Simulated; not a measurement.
**YGe (CrB type, Cmcm, No. 63, 4 atoms in the cell): properties by level of theory**

```csv
level (code),equilibrium volume per atom (Å³/atom),enthalpy of formation (eV/atom)
PBE,22.91,-0.905
PBEsol,22.02,-0.977
PBE-D3(BJ),22.13,-0.979
```

Caveats: the relaxation could not lower the start's symmetry, so the cell can be a saddle point above a distorted one. The program's density-functional and Hartree–Fock values are scalar-relativistic unless marked +SOC, with PAW data made under PBE.

The structure is that of Materials Project entry mp-9971, relaxed at each level.

The program is an electronic-structure code.
